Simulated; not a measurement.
A user runs the unnamed code on a (100) slab of CsI (cut from a parent of space group no. 221; 4 atoms in the cell) and asks whether the run is sound. The aim is a self-consistent single point with DFT, LDA (PW92), plane waves, PAW files made with PBE.

Cell that was meant: a = 4.7385 Å, b = 4.7385 Å, c = 18.9978 Å, α = 90.00°, β = 90.00°, γ = 90.00°.

Part of the input:

Unnamed-code input:
```yaml
    - { symbol: I, position: [0.500000, 0.500000, 0.315826] }
    - { symbol: I, position: [0.500000, 0.500000, 0.561391] }
kpoints:
  mp_grid: { grid: [5, 5, 4] }
hamiltonian:
  xc: lda
  pseudopotentials: { paw: { folder: ./paw }, kind: paw }
```

Output (repeated stretches shortened):

```
WARN basis.ecutwfc = 420 eV, the default
WARN dft: RAYON_NUM_THREADS=1 ignored (pool sized by the plan → 1); use --threads N
   [... lines left out ...]
PAW frozen core: I, regenerated for the run's functional, and the local potential with it
Initial density: superposition of atomic densities (neutral atoms: chi_scale 0, normalization atom)
Initial wavefunctions: pseudopotential atomic-orbital guess
Eigensolver: davidson
Functional: x = slater, c = lda
SCF iter   1: F=—  HF=-25727.805436 eV  |F-HF|=—  |Δ(HF+E_count)|=         —  Δρ=9.59e-3  dr2=5.02e0  ethr=3.10e-3  ⟨swp⟩=14.9  Hψ=3585  notcnv=0
all-band conjugate gradients solve this SCF's bands
preconditioner: auto → Resta (q_TF=auto, 1.921 Å⁻¹)
   [... lines left out ...]
SCF iter  14: F=—  HF=-25725.895966 eV  |F-HF|=—  |Δ(HF+E_count)|=   3.44e-8  S|Δr|=    0.00e0  Δρ=4.29e-6  dr2=1.69e-6  ethr=1.92e-10  ⟨swp⟩=17.7  Hψ=3671  notcnv=0
SCF iter  15: F=—  HF=-25725.895966 eV  |F-HF|=—  |Δ(HF+E_count)|=   3.34e-8  S|Δr|=    0.00e0  Δρ=9.82e-7  dr2=1.01e-7  ethr=4.13e-10  ⟨swp⟩=1.1  Hψ=553  notcnv=0
SCF iter  16: F=-25725.895966 eV  HF=-25725.895966 eV  |F-HF|=1.03e-9  |Δ(HF+E_count)|=   1.04e-9  S|Δr|=    0.00e0  Δρ=1.86e-7  dr2=1.57e-9  ethr=1.92e-10  ⟨swp⟩=3.5  Hψ=1403  notcnv=0
SCF 1 converged in 16 iterations: F = -25725.895966 eV  dr2 = 1.57e-9
Stability not checked (fill_not_monotonic)
Free energy (F): -25725.895966 eV
Internal energy: -25725.885175 eV  (E = F + TS)
E sigma→0 (E₀):  -25725.892369 eV
Entropy (-TS):   -0.010791 eV (-2.698 meV/atom)
Fermi energy:    0.270601 eV
--- Forces (eV/Å), atoms counted from 1 ---
  atom   1  Cs     0.00000000     0.00000000    -0.73915893
  atom   2  Cs     0.00000000     0.00000000    -0.65760543
  atom   3  I     -0.00000000     0.00000000     0.73711472
  atom   4  I     -0.00000000     0.00000000     0.65968343
--- Stress (GPa, compression-positive) ---
       -0.824299       0.000000       0.000000
        0.000000      -0.824299       0.000000
       -0.000000       0.000000      -1.389387
  P = ⅓ Tr σ = -1.0127 GPa (-10.127 kbar)
  The stress holds the Pulay correction. Without it, at fixed plane waves, as pw.x and ABINIT print it: P = -1.0173 GPa
```

Q: Is this run sound? If not, what is wrong?

A: The k-mesh doesn't spoil the results, though the slab is polar (one face Cs, the other I) and was run without a dipole correction, so an artificial field crosses the vacuum. The input holds k-points along the vacuum direction, which are wasteful: bands are flat across a wide vacuum, so extra points there mostly cost time. Here they raised the number of k-points computed from 6 to 18 and changed nothing that matters. The run converged in 16 iterations, and against the sound input the free energy stays essentially unchanged (within 1 meV/atom) and the largest force stays at 0.739 eV/Å.

An input that runs soundly differs in these lines (not the only fix; some lines may just follow from the change or write a value another way):
```diff
-  mp_grid: { grid: [5, 5, 4] }
+  mp_grid: { grid: [5, 5, 1] }
```

With that input, the run converged in 16 iterations: free energy E − TS (on the zero of these files) -25725.8960 eV; Fermi level (on the code's own zero) 0.27 eV; pressure averaged over the cell with its vacuum -1.01 GPa; largest force (vector length) 0.739 eV/Å (DFT, LDA (PW92), plane waves, PAW files made with PBE).

On the sound input: the starting cell comes from a database of computed structures (which also holds hypothetical and non-ambient phases and stackings), without a prior relaxation at this level. The slab is cut from that crystal, and its faces are unrelaxed. Its lattice was rescaled in the plane by a random factor within 2.5 % of one. Spin polarisation is off, though cut faces can carry moments; the slab shows no gap. The two faces of this cut differ, and no dipole correction was used.
